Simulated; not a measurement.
Start of a relaxation of (SiC)7/(AlN)1 wurtzite (10-10) superlattice on GaN (SiC held in this type, which need not be the stable form):

```yaml
crystal:
  lattice:
    - [3.21813, 0.00000, 0.00000]
    - [0.00000, 5.24372, 0.00000]
    - [0.00000, 0.00000, 20.86591]
  atoms:
    - { symbol: Si, position: [0.00000, 0.00000, 0.00000] }
    - { symbol: C, position: [0.00000, 0.37600, 0.00000] }
    - { symbol: Si, position: [0.50000, 0.50000, 0.04159] }
    - { symbol: C, position: [0.50000, 0.87600, 0.04159] }
    - { symbol: Si, position: [0.50000, 0.00000, 0.12478] }
    - { symbol: C, position: [0.50000, 0.37600, 0.12478] }
    - { symbol: Si, position: [0.00000, 0.50000, 0.16637] }
    - { symbol: C, position: [0.00000, 0.87600, 0.16637] }
    - { symbol: Si, position: [0.00000, 0.00000, 0.24956] }
    - { symbol: C, position: [0.00000, 0.37600, 0.24956] }
    - { symbol: Si, position: [0.50000, 0.50000, 0.29116] }
    - { symbol: C, position: [0.50000, 0.87600, 0.29116] }
    - { symbol: Si, position: [0.50000, 0.00000, 0.37434] }
    - { symbol: C, position: [0.50000, 0.37600, 0.37434] }
    - { symbol: Si, position: [0.00000, 0.50000, 0.41594] }
    - { symbol: C, position: [0.00000, 0.87600, 0.41594] }
    - { symbol: Si, position: [0.00000, 0.00000, 0.49912] }
    - { symbol: C, position: [0.00000, 0.37600, 0.49912] }
    - { symbol: Si, position: [0.50000, 0.50000, 0.54072] }
    - { symbol: C, position: [0.50000, 0.87600, 0.54072] }
    - { symbol: Si, position: [0.50000, 0.00000, 0.62390] }
    - { symbol: C, position: [0.50000, 0.37600, 0.62390] }
    - { symbol: Si, position: [0.00000, 0.50000, 0.66550] }
    - { symbol: C, position: [0.00000, 0.87600, 0.66550] }
    - { symbol: Si, position: [0.00000, 0.00000, 0.74869] }
    - { symbol: C, position: [0.00000, 0.37600, 0.74869] }
    - { symbol: Si, position: [0.50000, 0.50000, 0.79028] }
    - { symbol: C, position: [0.50000, 0.87600, 0.79028] }
    - { symbol: Al, position: [0.50000, 0.00000, 0.87405] }
    - { symbol: N, position: [0.50000, 0.37600, 0.87405] }
    - { symbol: Al, position: [0.00000, 0.50000, 0.91623] }
    - { symbol: N, position: [0.00000, 0.87600, 0.91623] }
```

Computed with PBE (plane waves to 420 eV, PAW). No spin–orbit coupling. Its k-point mesh 7×5×1, Fermi–Dirac width 0.01 eV.

Held fixed: cell quantities a, b, angles; free forces relaxed under 0.02 eV/Å.

**Question.** What does it relax into, and how much energy is released?

**Answer.** The energy falls by 0.612 eV, and the end has space group Pmn2_1, which the start had and the run cannot lower.

```yaml
crystal:
  lattice:
    - [3.21813, 0.00000, 0.00000]
    - [0.00000, 5.24372, 0.00000]
    - [0.00000, 0.00000, 21.20147]
  atoms:
    - { symbol: Si, position: [0.00000, 0.00388, 0.00032] }
    - { symbol: C, position: [0.00000, 0.37017, 0.00197] }
    - { symbol: Si, position: [0.50000, 0.49540, 0.04130] }
    - { symbol: C, position: [0.50000, 0.87201, 0.03919] }
    - { symbol: Si, position: [0.50000, 0.99864, 0.12426] }
    - { symbol: C, position: [0.50000, 0.37315, 0.12596] }
    - { symbol: Si, position: [0.00000, 0.49772, 0.16626] }
    - { symbol: C, position: [0.00000, 0.87279, 0.16478] }
    - { symbol: Si, position: [0.00000, 0.99845, 0.24927] }
    - { symbol: C, position: [0.00000, 0.37309, 0.25058] }
    - { symbol: Si, position: [0.50000, 0.49820, 0.29111] }
    - { symbol: C, position: [0.50000, 0.87302, 0.28988] }
    - { symbol: Si, position: [0.50000, 0.99833, 0.37425] }
    - { symbol: C, position: [0.50000, 0.37307, 0.37542] }
    - { symbol: Si, position: [0.00000, 0.49833, 0.41603] }
    - { symbol: C, position: [0.00000, 0.87307, 0.41486] }
    - { symbol: Si, position: [0.00000, 0.99820, 0.49917] }
    - { symbol: C, position: [0.00000, 0.37302, 0.50039] }
    - { symbol: Si, position: [0.50000, 0.49845, 0.54101] }
    - { symbol: C, position: [0.50000, 0.87309, 0.53969] }
    - { symbol: Si, position: [0.50000, 0.99772, 0.62402] }
    - { symbol: C, position: [0.50000, 0.37279, 0.62550] }
    - { symbol: Si, position: [0.00000, 0.49864, 0.66602] }
    - { symbol: C, position: [0.00000, 0.87315, 0.66432] }
    - { symbol: Si, position: [0.00000, 0.99540, 0.74898] }
    - { symbol: C, position: [0.00000, 0.37201, 0.75109] }
    - { symbol: Si, position: [0.50000, 0.50388, 0.78996] }
    - { symbol: C, position: [0.50000, 0.87017, 0.78831] }
    - { symbol: Al, position: [0.50000, 0.01478, 0.87516] }
    - { symbol: N, position: [0.50000, 0.39529, 0.87146] }
    - { symbol: Al, position: [0.00000, 0.51478, 0.91512] }
    - { symbol: N, position: [0.00000, 0.89529, 0.91882] }
```
